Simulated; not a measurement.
Run on CaZrN2 (R-3m, 4 atoms in the cell): zone-centre phonon calculation.

Computed with LDA (PW92), default PAW files made with PBE (plane waves).

```
CaZrN2
1.0
    1.64881     0.95194     5.57866
   -1.64881     0.95194     5.57866
    0.00000    -1.90388     5.57866
Ca Zr N
1 1 2
Direct
  0.00000   0.00000   0.00000
  0.50000   0.50000   0.50000
  0.23812   0.23812   0.23812
  0.76188   0.76188   0.76188
```

Reference input (self-consistent single point, DFT, LDA (PW92), plane waves, default PAW files made with PBE): basis.ecutwfc = 420 eV; kpoints.mp_grid.grid = 9 9 9; hamiltonian.xc = lda; hamiltonian.pseudopotentials = {kind: paw} (the program's default PAW files); scf.occupations.method = fermi_dirac; scf.occupations.width = 0.02 eV. This run's input differs from it in these lines:

Input:
```diff
@@ -13,3 +13,3 @@
 kpoints:
-  mp_grid: { grid: [9, 9, 9] }
+  mp_grid: { grid: [5, 5, 5] }
 hamiltonian:
@@ -18,7 +18,7 @@
 scf:
-  occupations: { method: fermi_dirac, width: 0.02 }
-output:
-  forces: true
-  eigenvalues: true
-  stress: true
+  occupations: { method: fixed }
+phonons:
+  method: dfpt
+  dielectric: true
+  rigid_motions: translations
```

Output (repeated stretches shortened):

```
SCF iter   1: F=—  HF=-6604.725711 eV  |F-HF|=—  |Δ(HF+E_count)|=         —  Δρ=1.11e-2  dr2=7.41e-2  ethr=1.77e-3  ⟨swp⟩=4.3  Hψ=3638  notcnv=0  defer=47
all-band conjugate gradients solve this SCF's bands
preconditioner: auto → none
SCF iter   2: F=—  HF=-6604.719618 eV  |F-HF|=—  |Δ(HF+E_count)|=   6.09e-3  Δρ=1.03e-2  dr2=5.50e-2  ethr=2.32e-4  ⟨swp⟩=2.0  Hψ=1481  notcnv=0  defer=72
SCF iter   3: F=—  HF=-6604.707346 eV  |F-HF|=—  |Δ(HF+E_count)|=   1.23e-2  Δρ=2.45e-3  dr2=1.62e-3  ethr=1.72e-4  ⟨swp⟩=2.0  Hψ=1171  notcnv=0  defer=76
   [... lines left out ...]
SCF iter   6: F=—  HF=-6604.706954 eV  |F-HF|=—  |Δ(HF+E_count)|=   3.59e-6  Δρ=6.80e-5  dr2=3.50e-6  ethr=8.33e-8  ⟨swp⟩=2.0  Hψ=1035  notcnv=0
SCF iter   7: F=—  HF=-6604.706952 eV  |F-HF|=—  |Δ(HF+E_count)|=   1.35e-6  Δρ=1.68e-5  dr2=1.24e-7  ethr=1.10e-8  ⟨swp⟩=2.0  Hψ=1007  notcnv=0
SCF iter   8: F=—  HF=-6604.706952 eV  |F-HF|=—  |Δ(HF+E_count)|=   4.56e-7  Δρ=2.98e-6  dr2=3.04e-9  ethr=3.87e-10  ⟨swp⟩=2.0  Hψ=1026  notcnv=0
SCF iter   9: F=-6604.706952 eV  HF=-6604.706952 eV  |F-HF|=2.00e-11  |Δ(HF+E_count)|=  1.82e-10  Δρ=2.87e-7  dr2=3.90e-11  ethr=1.00e-12  ⟨swp⟩=5.7  Hψ=4690  notcnv=0
SCF 1 converged in 9 iterations: F = -6604.706952 eV  dr2 = 3.90e-11
DFPT response loops at Γ: preconditioner auto → Resta (q_TF=auto, 2.512 Å⁻¹)  ε∞=10.7 (no band partly filled) …
── the response to a field inside a basis, on 14×14×14 k-points: an SCF that follows is theirs, and a resumed run solves both again ──
Crystal: 4 atoms, lattice volume = 52.536 Å³
Bands: 17, of which v1, the nominal top of the filled ones, is band 16 counted from 1 (15 counted from 0)
k-points: 280
Initial density: handed on by an earlier stage of this run
Initial wavefunctions: pseudopotential atomic-orbital guess (no wavefunctions were taken with the density)
Eigensolver: Dense (280 Hₖ)
   [... lines left out ...]
WARN: field response: ε∞ stands inside a basis, on 14×14×14 points …
Free energy (F): -6604.706952 eV
Fermi energy:    11.804095 eV
   [... lines left out ...]
        204.46      1            36.6073
   [... 5 lines left out ...]
  optical modes at Γ + LO–TO along q̂ = [0.0000, 0.0000, 1.0000]:
      ω (cm⁻¹)  modes    IR ((D/Å)²/amu)
        106.80      2            89.0465
        204.46      2            73.2145
        364.63      1             1.6692
        427.99      2             0.0000
        557.38      1            52.8533
        594.72      1             0.0000
```

The run's two SCFs took 14 iterations together, 9 of them in the first.

Summary of the result:
| Item | Value |
|---|---|
| Free energy E − TS (on the zero of these files) | -6604.7070 eV |
| Top of the valence band (on the code's own zero) | 11.80 eV |
| Gap on the k-point mesh | 0.53 eV |
| Zone-centre frequencies (cm⁻¹; negative means imaginary) | 0, 0, 0, 107, 107, 204, 204, 235, 387, 428, 428, 595 |
| ε∞, field response solved on 14×14×14 k-points (xx, yy, zz) | 11.5, 11.5, 9.27 |
| Born charges, from the same field response (mean of the diagonal, e) | Ca 2.79, Zr 5.63, N -4.21, N -4.21 |

The starting cell comes from a database of computed structures (which also holds hypothetical and non-ambient phases and stackings), without a prior relaxation at this level. Its lattice was rescaled by up to half a per cent. The frequencies listed for the zone centre hold no LO-TO term.

Cost on one core of a shared machine: roughly 2 min.
